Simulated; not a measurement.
A computed series for TiS2: alloy series

Consider TiS2 in the CdI2 type structure (space group P-3m1, No. 164; layered, stacked along the Cartesian z axis).

```cif
data_S2Ti
_chemical_formula_sum 'Ti1 S2'
_space_group_name_H-M_alt 'P 1'
_space_group_IT_number 1
_cell_length_a 3.29803
_cell_length_b 3.29803
_cell_length_c 5.34013
_cell_angle_alpha 90.000
_cell_angle_beta 90.000
_cell_angle_gamma 120.000
loop_
_space_group_symop_operation_xyz
  'x, y, z'
loop_
_atom_site_label
_atom_site_type_symbol
_atom_site_fract_x
_atom_site_fract_y
_atom_site_fract_z
_atom_site_occupancy
Ti1 Ti 0.00000 0.00000 0.00000 1
S1 S 0.33333 0.66667 0.26875 1
S2 S 0.66667 0.33333 0.73125 1
```

The other end (x = 1) is TiRu₂ (space group P-3m1, No. 164; a hypothetical phase, not in the database extracts checked): 13.80 Å³/atom, gap zero; this end may not be an ambient phase.

Ru replaces a fraction x of S; each row is one arrangement (x, atoms in the cell, starting space group or random), fully relaxed.

Level of theory: plane-wave PAW DFT at the PBEsol-D3(BJ) level (unnamed code 420 eV), no spin-orbit coupling.

Notes on the quantities. mixing energy: to 0.01 eV only: unlike meshes or grids; against an end that may be hypothetical; deviation of the volume from the linear: Vegard-type) interpolation.

```json
[
 {"change": "base", "mixing energy": "–", "deviation of the volume from the linear": "–", "shortest interatomic distance": "2.384 Å"},
 {"change": "x(Ru) = 0.5, 6 atoms, P-3m1", "mixing energy": "+0.20 eV/atom", "deviation of the volume from the linear": "-3.3 %", "shortest interatomic distance": "2.325 Å"},
 {"change": "x(Ru) = 0.5, 6 atoms, C2/m (arrangement B)", "mixing energy": "+0.13 eV/atom", "deviation of the volume from the linear": "-14.3 %", "shortest interatomic distance": "2.340 Å"},
 {"change": "x(Ru) = 0.5, 6 atoms, C2/m (arrangement A)", "mixing energy": "+0.18 eV/atom", "deviation of the volume from the linear": "-2.9 %", "shortest interatomic distance": "2.235 Å"}
]
```

Each cell is one ordered arrangement of few atoms, which overstates ordering effects compared with a random alloy. Stability against distortions was not tested. The final runs are not spin-polarised. TiRu2 changed shape or symmetry markedly on relaxing and may have left the parent's structure type. Under x(Ru) = 0.5, 6 atoms, P-3m1 and x(Ru) = 0.5, 6 atoms, C2/m the cell changed shape so far that it is another structure. The D3 term's C6 switches between coordination references near this geometry, which can add small steps to energies. A zero or small gap of TiS2 can be the functional's error rather than a property of the material.
